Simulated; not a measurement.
```
CELL_PARAMETERS angstrom
     -0.03615     5.06353     5.10601
      0.01140    -5.04811     5.09063
      5.29980    -5.08063    -0.02052
ATOMIC_POSITIONS crystal
  Hf 0.26697 0.97458 0.02910
  Hf 0.76444 0.46730 0.02810
  Hf 0.21849 0.52243 0.96493
  Hf 0.71741 0.02298 0.96682
  Ta 0.73917 0.00596 0.46623
  Hf 0.24407 0.49980 0.47220
  Hf 0.74852 0.49062 0.53296
  Hf 0.25689 0.98370 0.53393
  O  0.42321 0.97683 0.37266
  O  0.90779 0.47204 0.36900
  O  0.22579 0.65710 0.63886
  O  0.72877 0.14314 0.62986
  O  0.54299 0.32598 0.14239
  O  0.05070 0.85045 0.14218
  O  0.09000 0.29513 0.86576
  O  0.58704 0.78954 0.86702
  O  0.84064 0.66525 0.71933
  O  0.33658 0.14390 0.72813
  O  0.89725 0.08424 0.28667
  O  0.39570 0.59352 0.25664
  O  0.10109 0.88573 0.76296
  N  0.61475 0.37543 0.76680
  O  0.62805 0.86714 0.23180
  O  0.12568 0.35921 0.22567
```

The mixing enthalpy is taken against the end members in the polar orthorhombic (Pca2_1) type (which need not be the stable form of every end member), relaxed in the same cell and mesh.

Levels used, each named beside its values: PBE (plane waves to 420 eV, PAW); PBE with spin-orbit coupling (plane waves to 420 eV, PAW). Geometries and values that name no level are of the first. Values not marked SOC have no spin–orbit coupling; the runs are not spin-polarised; PBE gaps are too small against experiment. Its k-point mesh 4×4×4, Fermi–Dirac width 0.01 eV.

### Question
Give the composition and order of this alloy cell, and its volume, bond lengths, mixing enthalpy and gap.

### Answer
A 24-atom cell of (Hf,Ta)O(O,N) started in the polar orthorhombic (Pca2_1) structure, site fractions Hf 0.875, Ta 0.125, O 0.875, N 0.125, short-range order -0.14 among the nearest mixed sites of the first mixed sublattice (0 is random, a negative value favours unlike neighbours), space group P1 at the end.
| Quantity | Result |
|---|---|
| volume per atom | 11.33 Å³ |
| Hf–O bonds (within 1.22 times the sum of covalent radii) | 2.176 Å on average, from 2.026 to 2.358 (45) |
| O–Ta bonds (within 1.22 times the sum of covalent radii) | 2.074 Å on average, from 1.911 to 2.217 (7) |
| Hf–N bonds (within 1.22 times the sum of covalent radii) | 2.159 Å on average, from 2.092 to 2.231 (4) |
| mixing enthalpy per site of the first mixed sublattice | 103 meV |
| departure of the mean lattice parameter from Vegard's line | under 0.15 %, inside the noise of the relaxations |
| PBE gap over the mesh and listed points off it | 3.26 eV |
| PBE+SOC gap over the mesh and listed points off it | 3.21 eV |
